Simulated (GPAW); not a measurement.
Troubleshooting GPAW: a failed run on LuBr (P6_3mc, 4 atoms in the cell). The aim is a self-consistent single point with DFT LDA (Perdew-Wang 92), plane waves, GPAW PAW datasets LDA (gpaw-data 1.0.1).

Cell that was meant: a = 3.6069 Å, b = 3.6069 Å, c = 9.8718 Å, α = 90.00°, β = 90.00°, γ = 120.00°.

Part of the input:

```python
              pbc=True)

calc = GPAW(mode=PW(800),
            xc='WC',
            kpts=(7, 7, 3),
            occupations={'name': 'methfessel-paxton', 'width': 0.1, 'order': 0},
            nbands=-8,
```

Output (repeated stretches shortened):

```
Input parameters:
  kpts: [7 7 3]
  maxiter: 100
  mode: {ecut: 800.0,
         name: pw}
  nbands: -8
  occupations: {name: methfessel-paxton,
                order: 0,
                width: 0.1}
  symmetry: {symmorphic: False,
             tolerance: 0.0005}
  xc: WC

Traceback (most recent call last):
   [... frames left out ...]
FileNotFoundError: Could not find required PAW dataset file "Lu.WC".

You need to set the GPAW_SETUP_PATH environment variable to point to
the directories where PAW dataset and basis files are stored.  See
https://gpaw.readthedocs.io/install.html#install-paw-datasets
for details.
```

Q: Read the log: what does the program object to, and what is the fix?

A: The fault is a functional for which no datasets are installed. The program looks for atomic datasets under the functional's name. To fix it, return to the functional that was meant, or generate datasets for the new one. The program stopped before any SCF iteration.

An input that runs soundly differs in these lines (not the only fix; some lines may just follow from the change or write a value another way):
```diff
-            xc='WC',
+            xc='LDA',
```

With that input, the run converged in 17 iterations: free energy E − TS (from the program's reference atoms) -17.2935 eV; Fermi level (on the code's own zero) 7.18 eV; pressure -4.63 GPa; largest force (vector length) 0.124 eV/Å (DFT LDA (Perdew-Wang 92), plane waves, GPAW PAW datasets LDA (gpaw-data 1.0.1)).

On the sound input: the starting cell comes from a database of computed structures (which also holds hypothetical and non-ambient phases and stackings), without a prior relaxation at this level. Spin-orbit coupling is off. With a pressure of about -5 GPa the cell is away from its equilibrium volume at this level. The run gives no clean gap (levels at the Fermi energy touch, overlap or are partly filled at this smearing), which alone does not show that the compound is a metal.
